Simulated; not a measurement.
A zone-centre phonon calculation of NbC (Fm-3m, 2 atoms in the cell) with the program.

Level of theory: PBE, PAW files (plane waves).

```yaml
crystal:
  lattice:
    - [0.00000, 2.22632, 2.22632]
    - [2.22632, 0.00000, 2.22632]
    - [2.22632, 2.22632, 0.00000]
  atoms:
    - { symbol: Nb, position: [0.00000, 0.00000, 0.00000] }
    - { symbol: C, position: [0.50000, 0.50000, 0.50000] }
```

Reference input (self-consistent single point, DFT, PBE, plane waves, PAW files): basis.ecutwfc = 420 eV; kpoints.mp_grid.grid = 10 10 10; hamiltonian.xc = pbe; hamiltonian.pseudopotentials = {kind: paw} (the program's default PAW files); scf.occupations.method = gaussian; scf.occupations.width = 0.1 eV. This run's input differs from it in these lines:

```diff
@@ -22,6 +22,4 @@
     width: 0.1
-output:
-  forces: true
-  eigenvalues: true
-  stress: true
+phonons:
+  method: dfpt
```

Log, with long lists cut:

```
SCF iter   1: F=—  HF=-4806.623452 eV  |F-HF|=—  |Δ(HF+E_count)|=         —  Δρ=1.68e-1  dr2=9.04e0  ethr=3.10e-3  ⟨swp⟩=5.0  Hψ=6470  notcnv=0
all-band conjugate gradients solve this SCF's bands
preconditioner: auto → none
SCF iter   2: F=—  HF=-4805.444157 eV  |F-HF|=—  |Δ(HF+E_count)|=    1.18e0  Δρ=1.17e-1  dr2=4.42e0  ethr=3.10e-3  ⟨swp⟩=2.3  Hψ=2709  notcnv=0  defer=29
   [... lines left out ...]
SCF iter   6: F=—  HF=-4804.349801 eV  |F-HF|=—  |Δ(HF+E_count)|=   9.49e-6  Δρ=2.41e-5  dr2=1.29e-7  ethr=4.14e-8  ⟨swp⟩=2.1  Hψ=2245  notcnv=0  defer=322
SCF iter   7: F=—  HF=-4804.349800 eV  |F-HF|=—  |Δ(HF+E_count)|=   8.82e-7  Δρ=5.06e-6  dr2=7.49e-9  ethr=7.59e-10  ⟨swp⟩=2.0  Hψ=2269  notcnv=0  defer=322
SCF iter   8: F=—  HF=-4804.349800 eV  |F-HF|=—  |Δ(HF+E_count)|=   1.87e-9  Δρ=5.31e-7  dr2=3.85e-11  ethr=4.40e-11  ⟨swp⟩=2.4  Hψ=2145  notcnv=0  defer=322
SCF iter   9: F=-4804.349800 eV  HF=-4804.349800 eV  |F-HF|=5.46e-12  |Δ(HF+E_count)|=  2.73e-12  Δρ=1.40e-7  dr2=4.74e-12  ethr=1.00e-12  ⟨swp⟩=9.0  Hψ=7953  notcnv=0
SCF 1 converged in 9 iterations: F = -4804.349800 eV  dr2 = 4.74e-12
DFPT response loops at Γ: preconditioner auto → Kerker (q_TF=auto, 2.612 Å⁻¹) (partly filled bands, converged f_vac=0.000) …
Free energy (F): -4804.349800 eV
Internal energy: -4804.348248 eV  (E = F + TS)
E sigma→0 (E₀):  -4804.349024 eV
Entropy (-TS):   -0.001552 eV (-0.776 meV/atom)
Fermi energy:    18.964948 eV
--- Phonons (Γ-DFPT): 2 representative perturbations + reference, on 102 of 1000 k-points (Σ response iterations 6) ---
  k mesh reduced under 8 symmetry operations, with k and −k counted as one. Each operation leaves every solved perturbation unchanged …
  ASR residual: 1.072e-4 → 0.000e0 eV/Å²; symmetrization residual: 1.889e-6 eV/Å²
  ASR residual per site (eV/Å²): 1.07e-4 2.55e-5
  Γ frequencies (cm⁻¹): 0.00 0.00 0.00 542.90 542.90 542.90
  non-analytic LO–TO correction: not included (Born effective charges unavailable; polar crystals: no LO–TO splitting at Γ)
```

The run converged in 9 iterations. 

Summary of the result:
* **Free energy E − TS (on the zero of these files)**: -4804.3498 eV
* **Fermi level (on the code's own zero)**: 18.96 eV
* **Zone-centre frequencies (cm⁻¹; negative means imaginary)**: 0, 0, 0, 543, 543, 543

The starting cell comes from a database of computed structures (which also holds hypothetical and non-ambient phases and stackings), without a prior relaxation at this level. Its lattice was rescaled by a random factor within 2.5 % of one. Spin polarisation is off.

Keys are those of the program.
